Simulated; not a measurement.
We consider SiO2 (Pbcn, No. 60; structure not from a measured cell), described by PBEsol (PAW).

Settings: plane-wave cutoff 520 eV, 8×8×8 k mesh, perturbation theory, scalar-relativistic PAW data made under PBE.

Computed at the level's own relaxed cell.

Task: Predict the high-frequency dielectric constant (mean over three axes) and dielectric constant ε0 (ions relaxed) (mean over three axes).

Result: 
high-frequency dielectric constant (mean over three axes): 3.55
dielectric constant ε0 (ions relaxed) (mean over three axes): 11.2

Note: the relaxation could not lower the start's symmetry, so the cell can be a saddle point above a distorted one.

The result took roughly 40 core-minutes.

The program is a code for electronic structure.
